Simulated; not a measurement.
Start of a relaxation of zinc blende GaAs, (110) cell, strained to Ge -3.0% (held in plane at the lattice of Ge strained by -3 %) (the substrate's cell is 0.3 % off cubic on its mesh, so the two in-plane strains differ):

```xyz
4
Lattice="3.9553 0.0000 0.0000 0.0000 5.5781 0.0000 0.0000 0.0000 4.1512" Properties=species:S:1:pos:R:3 pbc="T T T"
Ga     0.0000     0.0000     0.0000
As     1.9777     1.3945     0.0000
Ga     1.9777     2.7891     2.0756
As     0.0000     4.1836     2.0756
```

These are PBE (plane waves to 420 eV, PAW) values and carry that method's errors. Scalar-relativistic, without spin–orbit coupling. Its k-point mesh 8×6×8, Fermi–Dirac width 0.01 eV.

Held fixed: cell quantities a, b, angles; free forces relaxed under 0.01 eV/Å.

### Question
What does it relax into, and how much energy is released?

### Answer
The energy falls by 0.015 eV, and the end has space group Imm2, which the start had and the run cannot lower.

```xyz
4
Lattice="3.9553 0.0000 0.0000 0.0000 5.5781 0.0000 0.0000 0.0000 4.1292" Properties=species:S:1:pos:R:3 pbc="T T T"
Ga     0.0000    -0.0178     0.0000
As     1.9777     1.4123     0.0000
Ga     1.9777     2.7713     2.0646
As     0.0000     4.2014     2.0646
```
